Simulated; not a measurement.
## A computed series for hypothetical fluorite HfSi2: pressure series

Consider HfSi$_{2}$ in the fluorite structure (space group Fm-3m, No. 225; a = 6.1830 Å; a hypothetical phase, not in the database extracts checked).

Cell and atoms are relaxed at each pressure.

The values are results of PBEsol, PAW, 420 eV (spin-orbit coupling left out), earlier PAW set, not measurements.

Notes on the quantities. enthalpy: H = E + PV relative to the base's energy.

| variant | lattice parameter a | enthalpy |
|---|---|---|
| base | 6.183 Å | – |
| pressure −2 GPa | 6.232 Å | -0.25 eV/atom |
| pressure −1 GPa | 6.207 Å | -0.12 eV/atom |
| pressure 3 GPa | 6.118 Å | +0.36 eV/atom |
| pressure 7 GPa | 6.040 Å | +0.83 eV/atom |
| pressure 15 GPa | 5.914 Å | +1.72 eV/atom |
| pressure 30 GPa | 5.737 Å | +3.26 eV/atom |
| pressure 50 GPa | 5.564 Å | +5.13 eV/atom |
| pressure 75 GPa | 5.404 Å | +7.27 eV/atom |
| pressure 100 GPa | 5.281 Å | +9.25 eV/atom |

Load acts through the strain it causes; cell and atoms are relaxed under it. No phonon test of stability was made. No other phases were tried under pressure. All final runs are without spin polarisation.
